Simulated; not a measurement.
We look at the energy of one form of Hf over another. The value is E(A) − E(B), in meV per atom.

A: Hf (diamond, Fd-3m), 2 atoms in the cell; this is a structure built by hand that this text hasn't matched to a measured one, k-point mesh 16×16×16 on the run's own vectors.
```xyz
2
Lattice="0.0000 3.2740 3.2740 3.2740 0.0000 3.2740 3.2740 3.2740 0.0000" Properties=species:S:1:pos:R:3 pbc="T T T"
Hf     3.2740     3.2740     3.2740
Hf     4.9110     4.9110     4.9110
```

B: Hf (hcp, P6₃/mmc), 2 atoms in the cell, k-point mesh 24×24×12 on the run's own vectors.
```
Hf
1.0
    3.20412     0.00000     0.00000
   -1.60206     2.77485     0.00000
    0.00000     0.00000     5.07223
Hf
2
Direct
  0.33333   0.66667   0.75000
  0.66667   0.33333   0.25000
```

Computed with an electronic-structure code (plane waves, PAW), the program's default PAW set, cutoff 500 eV. The structures are at rest with PBE; other levels are single points on them. Neutral cells; Fermi-Dirac smearing of at most 0.10 eV in the solids, energies taken to zero width. The lattices are those relaxed with PBE, so at other levels the solids can be strained. A dispersion term (D3(BJ), or D4 for r2SCAN) was computed beside these levels and is taken off wherever the name lacks it. Nuclei at rest; no vibrational terms. Spin-orbit coupling is left out. No phonons were computed, so the higher form may be unstable once its symmetry is let go.

Question: Predict the value from r2SCAN.

Answer: 2986 meV/atom for A less B, so Hf (hcp, P6₃/mmc) (B) lies lower.

The program is a quantum-chemistry and plane-wave code.
